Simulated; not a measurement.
## Amorphous Si, 512 atoms, melt quenched at 100 K/ps, density 0.99 of the crystal's

Prepared with EDIP (Si.edip) (LAMMPS): melt at 3000 K, cooled from 1700 to 500 K at 100 K/ps at fixed volume, minimised. Geometry as solved with the unnamed code with PBE, support functions at accuracy medium on the grid of 420 eV.

Geometry partly relaxed: the largest remaining force component is 0.407 eV/Å.

```xyz
512
Lattice="21.95 0.00 0.00 0.00 21.95 0.00 0.00 0.00 21.95" Properties=species:S:1:pos:R:3 pbc="T T T"
Si     0.62     0.46    16.15
Si    16.03     5.94    15.83
Si     5.64     7.13     5.97
Si    13.18     5.49    10.08
Si     4.32    20.25    14.45
Si     1.22     5.74    15.24
Si     5.18    16.77    21.20
Si     9.14     6.09    13.52
Si     7.37     6.03     1.14
Si     7.14     1.61     2.42
Si    15.64     0.16     6.84
Si    21.13    16.72     3.25
Si    11.26     2.14    20.04
Si    16.46     1.52     0.41
Si    10.25    19.14     9.72
Si     5.44     1.53    12.77
Si     8.28     3.05    14.30
Si    15.58    18.44    15.64
Si     6.17    13.11     8.85
Si     1.90    11.55     5.18
Si    19.76     5.82     1.51
Si     0.71     3.62     3.04
Si     4.25     4.33    17.95
Si    10.41     5.97     2.32
Si     7.83    17.28     2.40
Si    12.38     8.78    12.35
Si    10.15     8.27    13.44
Si    12.44     5.79    20.99
Si     7.49    14.39    12.75
Si    16.94    10.47    17.44
Si     6.14    16.23    13.50
Si    22.69    20.09    16.36
Si     3.37    15.60    18.33
Si    10.88     9.23    19.37
Si     2.07     7.09    11.57
Si    19.01    13.56     9.89
Si    18.22    12.27    18.21
Si    16.92     2.12     4.05
Si     8.06     6.88    18.65
Si     9.74     1.02    21.56
Si     9.26     0.86     3.43
Si     2.95    17.54    21.08
Si    21.12     3.89    20.05
Si     4.75    15.22    15.15
Si     5.52     9.01     7.45
Si     4.32     4.03    21.58
Si     5.58    21.72     2.57
Si    18.09    14.62    16.26
Si     1.43    10.83    10.95
Si     0.35     3.15    11.78
Si     7.51    10.85    13.71
Si    13.00     5.38     5.69
Si     9.47    18.69    20.00
Si    13.26     1.22    16.75
Si     9.56     2.60     8.69
Si     9.70     0.47    18.28
Si     2.69     3.55    11.50
Si     8.40     6.92     3.17
Si    11.41    11.61    18.92
Si    16.30     0.23     2.36
Si     4.29     2.00    10.79
Si    11.38    11.29     7.17
Si     2.46    19.38    17.78
Si    21.61    22.01     5.80
Si     8.33    19.46     1.67
Si    20.32    19.38    10.68
Si     5.03    16.70    16.98
Si    13.24    17.10     2.44
Si    12.82    17.51    14.54
Si    11.06     5.25     6.95
Si     2.43    14.64    15.09
Si     4.51     8.41     9.49
Si    22.01    16.11     5.39
Si     5.70    11.84    21.62
Si     9.15    17.70    17.61
Si     5.47     0.64    21.01
Si    19.30     2.04    20.02
Si    19.71    19.88    19.28
Si    12.58     6.23    15.18
Si    16.87    14.69     0.56
Si     5.23    17.51     5.83
Si    21.06    11.38    20.78
Si    20.03     5.90    20.93
Si     9.63    16.23    15.72
Si    10.99     7.27     8.16
Si    13.69    15.43    19.12
Si     3.26    18.21     4.65
Si    19.29    21.86     5.77
Si     5.95    21.05     9.42
Si    16.72     2.26    10.48
Si    16.48    20.01     6.29
Si     7.50    12.99    14.69
Si     3.75     2.35    16.55
Si    13.96    18.99     8.83
Si    21.36     0.07     9.13
Si     1.92     5.58     2.24
Si     9.51    17.53    13.49
Si    21.32    17.05     8.78
Si     9.07    18.96     5.71
Si     7.08     3.78     3.51
Si     6.89    21.78     7.34
Si     0.22    20.49     7.45
Si     3.39    14.92     1.98
Si     5.38    10.55     5.63
Si    13.44     9.31    10.14
Si     3.59     9.49    15.73
Si    18.96     0.31     9.26
Si    16.30     0.43    20.29
Si     5.79     3.33     7.09
Si    14.18     2.37     0.37
Si    20.48    12.29     8.56
Si     4.24    11.77     8.63
Si    16.66     1.79    14.59
Si     2.08    20.68    19.76
Si     6.97     9.01    15.03
Si     3.86     4.43    13.38
Si     8.00    14.49    18.54
Si    14.47     4.13    18.73
Si     1.60    13.84     2.98
Si     0.39    19.76    14.03
Si    14.20     3.49     6.65
Si     4.51    16.18    11.76
Si    19.04    19.95    14.34
Si     3.46     1.86    21.31
Si     6.09    13.12    11.28
Si     6.37    17.11     7.91
Si    11.55     8.59     4.47
Si    19.21     3.58    16.26
Si    18.11    20.28    10.31
Si     3.75    22.01     9.72
Si    13.91     2.94    12.86
Si    14.44    13.69    17.75
Si    19.52    17.42    19.26
Si    15.84     4.02     3.30
Si    12.80     0.78     1.59
Si    10.79     1.58     5.15
Si     9.21    21.29    16.25
Si     2.59    20.27     7.26
Si    18.59    13.84    13.26
Si     3.05    11.93    18.40
Si     5.02     6.34    17.02
Si    13.18     2.56     8.67
Si     2.99    19.81    21.78
Si    13.05     3.56    20.56
Si    12.79    14.63     5.47
Si    21.44     1.12    20.67
Si     9.01     4.89    15.57
Si    20.80    17.04    11.27
Si     1.68     6.92     0.24
Si     2.77    18.61     9.60
Si    18.74    11.51    20.54
Si    13.89    18.65    11.18
Si    10.05    15.20    19.57
Si     2.34    12.40    20.68
Si     8.15    21.32     5.25
Si     2.57     5.36    10.03
Si     7.24     5.38    17.05
Si    12.19     0.38     8.71
Si     5.12    20.75     0.43
Si     9.94    12.43     0.30
Si     7.26     0.05    13.06
Si     7.68     9.30     8.41
Si     2.14     9.93    17.51
Si    10.76     9.05     6.62
Si     3.37    17.37     2.42
Si    14.58     8.22     0.90
Si     1.63     1.97    17.68
Si    16.37     6.62     6.07
Si     4.04    11.23    14.02
Si    13.04    17.28     0.02
Si    10.16     9.98     3.03
Si     8.48    21.26    20.01
Si    10.80     4.33    17.11
Si    21.04    11.21     1.19
Si     5.24    15.24     5.30
Si     9.28    20.55     7.46
Si     7.12    16.66    18.26
Si    18.32    21.84    19.21
Si     2.77    20.53     4.83
Si    21.20    21.33     0.34
Si     2.53    19.59    13.05
Si     0.16    14.20    12.77
Si     0.42     3.36    21.99
Si     8.83     4.24     1.98
Si     2.32     5.52    18.79
Si    12.37     6.46     3.63
Si     4.71     7.42     3.86
Si    10.73    10.23     0.77
Si    19.25     1.50    12.78
Si    15.22    13.55    21.22
Si     9.83     8.06    17.60
Si    18.23    14.87     7.93
Si    21.70     9.11    13.89
Si    11.21    13.39    20.51
Si     9.87     6.74    10.26
Si     8.27     8.57    10.52
Si    16.21    17.26     3.94
Si    15.24     0.34    10.72
Si    13.09    14.77    21.36
Si     3.31     8.43    21.14
Si     1.94     1.86     1.26
Si    15.68    11.86    12.01
Si     0.17    13.72     7.70
Si    19.11    10.29    14.69
Si     7.04     5.58    12.49
Si     3.32    14.38     6.23
Si    10.81    13.74     2.02
Si     1.60    17.33     8.05
Si    21.73    17.38    18.24
Si    12.41    10.92    13.76
Si    11.83     6.53    11.65
Si     8.53    17.94    11.07
Si     1.07     1.83     6.54
Si     7.86     6.56     5.45
Si    19.47     9.12    16.86
Si    16.61    18.53     1.96
Si    13.82     8.99     4.86
Si     7.15    18.06     4.60
Si    16.69     8.28    12.49
Si    18.38     9.40    18.98
Si     1.84    10.22    21.52
Si     4.70     6.05     9.25
Si     9.74    12.86     7.84
Si    10.06    20.75     2.53
Si     2.28     8.00    19.00
Si     6.28    13.05    19.44
Si    18.28     3.54    18.49
Si    20.52    15.39     7.35
Si    12.79     1.70     3.85
Si     6.05     2.89     9.47
Si     9.54     3.19    18.80
Si    19.10    11.74     6.74
Si     6.75     3.91    20.84
Si    14.23    13.42    11.01
Si     9.13    10.03    12.20
Si    12.07     3.60     2.58
Si    19.20    17.57    14.33
Si     1.17    18.21     5.91
Si    21.74     0.95    12.76
Si    18.21    17.37     5.26
Si    13.31     7.39     8.70
Si    14.91     8.09    19.19
Si    10.61    17.08     7.24
Si     0.20     9.40    19.86
Si    14.87    17.22     7.44
Si    15.96     9.20    21.19
Si    15.08    17.30    18.83
Si    12.54    19.93     5.63
Si    20.92     5.19    12.24
Si     3.77     6.77    13.28
Si     3.19     2.49     3.26
Si     5.97     7.57    13.24
Si     7.37    18.24    14.31
Si     1.08    13.86     5.36
Si    17.36     2.95    12.66
Si     7.89     9.16     2.62
Si     7.60     1.10     9.34
Si    14.59    11.18    20.98
Si    18.24     5.46    15.13
Si    18.95     9.11     4.07
Si    15.62     1.36    16.69
Si     0.56     4.08    18.16
Si    14.15     4.26     1.75
Si    12.92    20.37    19.71
Si    10.52    10.98    15.10
Si    10.53    11.95    12.48
Si    20.06    14.79    11.65
Si    15.83    12.45    14.34
Si     2.18     4.95    21.06
Si     2.65    11.71     2.91
Si    17.47    10.20     7.45
Si    15.13    18.16    21.05
Si    10.37    14.19     9.70
Si    11.52    19.23    21.22
Si    15.82    11.78     3.28
Si     9.73     8.59    21.37
Si    12.51    20.45    11.99
Si    -0.12    13.88    17.96
Si     3.92     4.31     1.92
Si     9.78    14.22    12.09
Si     5.67    16.80     1.61
Si     9.07     4.44    10.11
Si     4.13     0.49     4.24
Si    14.69    18.67     5.47
Si    13.52    13.04    14.09
Si     2.98     0.65     7.56
Si    11.80    15.86     8.90
Si    10.53    12.20     3.78
Si    10.68    15.73     5.33
Si    21.66     2.33     9.69
Si    17.56     9.48     9.64
Si     0.52     9.75     5.76
Si    21.04    15.73    16.74
Si    13.07    10.05     0.54
Si     1.03    16.87     0.31
Si    17.83    10.68     2.60
Si     1.03    15.88    11.33
Si     5.69     5.57     2.71
Si    19.59     4.34     7.23
Si     2.02    17.41    18.94
Si     2.29    20.56    10.88
Si    11.98    12.66    10.75
Si    21.45    17.58    13.59
Si     2.15    13.83    17.29
Si    16.11    20.25    11.67
Si    14.23     4.52    14.97
Si     4.96    11.35     2.12
Si    20.73    12.97     4.47
Si    11.16    21.28     0.58
Si    11.52     4.16     8.98
Si    21.53     7.01     8.32
Si    17.04    16.92    21.70
Si    16.38    13.97     4.04
Si     2.37     3.56    14.94
Si    16.67    16.83    17.06
Si    21.48     7.73    21.33
Si    11.92    15.99    16.08
Si    16.50    13.80    19.07
Si     0.20    13.38    20.25
Si    10.33     6.34    21.90
Si    10.82    19.23     4.16
Si     4.44    19.05    16.58
Si    12.05     0.37    18.65
Si     2.39     6.94     4.09
Si     0.68     8.55     3.65
Si    14.22    15.14     3.56
Si    20.38     6.43    10.28
Si     0.40     0.33     2.09
Si     6.20     1.59    17.12
Si    17.84    15.69    19.70
Si     6.77    12.87     2.75
Si     1.64    14.60     9.37
Si     3.26     7.13    15.54
Si    20.48     7.74     2.83
Si    17.54    21.97    16.96
Si     8.75     5.21    20.31
Si    19.45    12.59    15.09
Si     7.79     0.95    15.25
Si    20.39    19.16     8.29
Si     6.10    19.78    18.06
Si    11.70    16.58    18.36
Si    17.83     0.97     7.32
Si     2.30    12.98    13.42
Si     5.64     9.55     3.46
Si     6.12     3.67    13.53
Si    21.40    10.41     9.61
Si    19.79     8.96    10.63
Si     6.59     3.55    18.44
Si    18.18     7.20     9.43
Si    20.85     2.00     2.84
Si    14.18     9.95    15.36
Si     5.69    11.00    12.25
Si    18.97     4.37     9.53
Si    19.80     6.84    16.31
Si     7.55    15.44     0.43
Si    14.28    11.87     1.48
Si     5.30    11.91    17.61
Si     7.21    19.85    21.57
Si     5.02     1.16     6.41
Si    21.59    19.08     2.75
Si     8.36    12.66     4.54
Si    16.79     5.20    21.69
Si    -0.10     8.09    16.00
Si    11.28    19.12    13.60
Si     8.87    14.00    16.38
Si    17.24    17.00     7.52
Si     7.82    11.61     8.15
Si    20.15     9.01     0.86
Si     8.86    14.30     6.15
Si     7.49     8.37     0.32
Si    20.21     3.53     1.22
Si    11.54     2.86    13.25
Si    20.42    10.68     5.14
Si    14.81     1.74     5.18
Si    12.78    11.33     9.02
Si     1.20     5.37     8.02
Si    21.80     3.50     7.70
Si     4.58     5.34     7.00
Si     7.63    13.01     0.57
Si    14.43    13.04     8.64
Si     1.66     1.34    14.22
Si    13.15    18.57    18.21
Si    18.62    13.87    21.16
Si    11.03    17.04     3.34
Si    14.84    20.56    21.10
Si    11.60     6.53    17.35
Si     8.53     8.74     6.32
Si    13.68    15.01    12.70
Si     0.58    20.85     3.99
Si     5.60     9.18    20.93
Si    10.84    21.35    10.53
Si    17.94    19.16     8.12
Si     6.35    19.09    10.82
Si     8.65    17.49     8.50
Si    21.67    10.04    17.55
Si     9.83    15.94     1.63
Si     3.95    13.60    -0.06
Si    13.16    13.93     1.72
Si    11.39    16.00    12.52
Si    12.67    13.78    16.13
Si    21.73    20.58    20.18
Si     5.91     8.03    18.70
Si    13.28    19.35    16.02
Si    18.16     3.09    21.91
Si    17.83     3.09     6.29
Si    18.01    20.57     2.75
Si    14.38     3.49    10.54
Si    19.11    17.69     0.60
Si     6.01     8.88    11.29
Si     3.32    15.72     8.21
Si    13.74    11.66    18.80
Si    13.67    15.11     7.63
Si     0.39     6.81    13.24
Si    20.64    19.24    17.22
Si    20.70    21.74    14.69
Si    20.87    16.88    21.19
Si     1.77     1.06    19.84
Si    19.18    17.28    16.69
Si    14.42    21.00     1.54
Si     0.67     9.04     8.13
Si    11.80    19.04     7.72
Si     9.77     3.35     6.43
Si    19.38     6.75     7.35
Si    18.54     5.01    12.80
Si    20.47    12.17    17.18
Si     6.49    18.27    19.91
Si    11.25    21.73     6.63
Si    15.89     6.11    18.29
Si     3.78    12.06     6.40
Si     1.89     3.41     5.02
Si    12.64     7.47    19.30
Si    19.45    12.47     2.54
Si     6.37    21.95    18.89
Si     5.65     9.62    16.94
Si    14.35    21.38     8.70
Si     4.75    14.78    20.05
Si    17.90     5.64    19.62
Si    16.02    21.59    13.74
Si    14.16     7.31     6.49
Si    13.10     3.55    16.84
Si    18.86     1.36    15.41
Si    21.20     4.94    16.47
Si    18.56     9.85    12.41
Si     1.46    10.71    13.31
Si    17.96    12.18    11.64
Si     2.27     8.87     9.97
Si    18.76    16.74     2.80
Si    14.48     5.96     0.19
Si    10.74    12.58    16.81
Si     7.67     4.13     5.79
Si     2.45     5.47     6.01
Si     0.30    15.64    14.66
Si     3.92     0.73    14.48
Si     4.88    17.41     9.73
Si    10.22     2.31     1.63
Si     2.69    12.65    10.13
Si    11.87    17.45    10.66
Si     5.27    12.90    15.45
Si    15.88     8.06    14.68
Si     9.43     2.88    12.09
Si     2.62    17.52    11.84
Si    15.05    16.44    14.14
Si    12.37    12.32     5.30
Si     7.62    10.93     5.90
Si    13.60     8.02    14.17
Si    19.75    19.84     1.37
Si    14.47    11.22     5.14
Si    18.01     9.90     0.27
Si    17.52    15.80    14.11
Si     1.13    10.26     1.89
Si    13.90     0.37    12.89
Si     7.89    19.33    16.51
Si     6.98    20.13     3.53
Si    16.30     6.21     3.73
Si    15.80    11.88     7.04
Si    12.25     0.92    14.60
Si    18.93     0.87     3.66
Si    16.74    10.38    15.13
Si     7.36     1.86    21.95
Si    16.24     4.53     7.26
Si    18.09    14.48     2.54
Si    19.44     2.26    10.51
Si    14.47    19.03     2.91
Si    14.70     9.89    17.69
Si     1.64    18.78     1.50
Si     9.31     8.98    15.51
Si     6.73    14.88     7.17
Si    18.40    19.80     4.95
Si    17.52     6.47     1.64
Si    20.79    14.61    21.72
Si    17.42    13.41     6.20
Si    16.11     2.42    18.71
Si     6.66     5.05    10.21
Si    -0.03    21.10    11.19
Si    18.27    21.29    12.56
Si     3.90    13.84    11.79
Si    19.64    15.28     4.97
Si    17.13     6.23    11.32
Si     6.25    19.89    13.08
Si    14.47     7.55     3.13
Si     8.16    15.72    10.08
Si    22.06    15.15     1.69
Si    11.29     5.19    13.52
Si     9.30    16.60    21.30
Si    15.75    14.78    15.86
Si    15.58     9.70    11.03
Si    16.52     4.54     9.65
Si    11.33    20.80    15.25
Si     8.88     0.66    11.32
Si     5.50    14.83     3.00
Si    17.01    20.28    15.43
Si    18.01     8.30     6.12
```
